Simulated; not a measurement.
**tetragonal HfO2 (1 1 0) on alpha cristobalite (0 0 1), 2 Al on Hf sites and one O taken out at each interface, 2 anions of the cut taken off so that formal charges cancel (film strained to the substrate, faces as cut)**

A periodic stack without vacuum, tetragonal HfO2 (1 1 0) on alpha cristobalite (0 0 1), 2 Al on Hf sites and one O taken out at each interface, 2 anions of the cut taken off so that formal charges cancel (film strained to the substrate, faces as cut): substrate slab Si8O14, film Al4O16Hf4, surface cells [[0, 1], [-1, 0]] and [[0, -1], [1, 0]], film strained by -3.4 and -0.3 %, faces Si/Si and O/O as cut (like faces can put a slab off its formula).

The start was prepared with a machine-learned potential, and the result is one local minimum, with the in-plane cell held and forces under 0.04 eV/Å; the film can end far from its bulk form.

Level of theory: PBE (plane waves to 420 eV, PAW). Spin–orbit coupling is left out; the runs are not spin-polarised; PBE gaps are too small against experiment. Its k-point mesh 5×5×1, Fermi–Dirac width 0.05 eV.

```
Quantity                                                                                  Result
-------------------------------------------------------------------------------  ---------------
interface area                                                                           25.8 Å²
period                                                                                   24.34 Å
gaps between the outermost planes at the two interfaces                          0.51 and 0.71 Å
O–Si contacts across the interfaces within 1.22 times the sum of covalent radii   4, mean 1.64 Å
```

```yaml
crystal:
  lattice:
    - [5.08128, 0.00042, 0.13474]
    - [0.00035, 5.08297, -0.02973]
    - [3.22790, -2.69583, 24.45093]
  atoms:
    - { symbol: Si, position: [0.01296, 0.14124, 0.16133] }
    - { symbol: Si, position: [0.71226, 0.63604, 0.01382] }
    - { symbol: Si, position: [0.56918, 0.17831, 0.08753] }
    - { symbol: Si, position: [0.03912, 0.68213, 0.23500] }
    - { symbol: O, position: [0.02055, 0.37082, 0.21240] }
    - { symbol: O, position: [0.25319, 0.18831, 0.11221] }
    - { symbol: O, position: [0.66898, 0.45428, 0.06451] }
    - { symbol: O, position: [0.73325, 0.13812, 0.13728] }
    - { symbol: O, position: [0.03173, 0.85589, 0.18428] }
    - { symbol: O, position: [0.60952, 0.93817, 0.03721] }
    - { symbol: Si, position: [0.82329, 0.35018, 0.45928] }
    - { symbol: Si, position: [0.48254, 0.80631, 0.30869] }
    - { symbol: Si, position: [0.37458, 0.35174, 0.38322] }
    - { symbol: Si, position: [0.84354, 0.90420, 0.53307] }
    - { symbol: O, position: [0.89209, 0.61118, 0.49868] }
    - { symbol: O, position: [0.08755, 0.26802, 0.41482] }
    - { symbol: O, position: [0.35781, 0.62784, 0.35664] }
    - { symbol: O, position: [0.57927, 0.40386, 0.42720] }
    - { symbol: O, position: [0.79604, 0.74308, 0.28605] }
    - { symbol: O, position: [0.72969, 0.11232, 0.49675] }
    - { symbol: O, position: [0.31806, 0.74855, 0.25765] }
    - { symbol: O, position: [0.46784, 0.11635, 0.33409] }
    - { symbol: Al, position: [0.65411, 0.61705, 0.63645] }
    - { symbol: Al, position: [0.26997, 0.05976, 0.61157] }
    - { symbol: O, position: [0.60070, 0.85250, 0.58580] }
    - { symbol: O, position: [0.10829, 0.01804, 0.55412] }
    - { symbol: Hf, position: [0.14144, 0.61926, 0.70872] }
    - { symbol: Hf, position: [0.71345, 0.13191, 0.72563] }
    - { symbol: O, position: [0.48668, 0.84528, 0.69078] }
    - { symbol: O, position: [0.38363, 0.38618, 0.63226] }
    - { symbol: O, position: [0.01915, 0.90944, 0.66002] }
    - { symbol: O, position: [0.85597, 0.41643, 0.66948] }
    - { symbol: Hf, position: [0.72396, 0.77130, 0.83664] }
    - { symbol: Hf, position: [0.17167, 0.26977, 0.81785] }
    - { symbol: O, position: [0.98694, 0.93529, 0.76811] }
    - { symbol: O, position: [0.88066, 0.44581, 0.77622] }
    - { symbol: O, position: [0.48500, 0.99777, 0.79902] }
    - { symbol: O, position: [0.38326, 0.39100, 0.74587] }
    - { symbol: Al, position: [0.23199, 0.67888, 0.92443] }
    - { symbol: Al, position: [0.60289, 0.25262, 0.91293] }
    - { symbol: O, position: [0.46067, 0.45364, 0.86864] }
    - { symbol: O, position: [0.89606, 0.10664, 0.87429] }
    - { symbol: O, position: [0.01157, 0.60947, 0.87258] }
    - { symbol: O, position: [0.01682, 0.64801, 0.98469] }
    - { symbol: O, position: [0.43602, 0.95043, 0.91071] }
    - { symbol: O, position: [0.53272, 0.50178, 0.96791] }
```
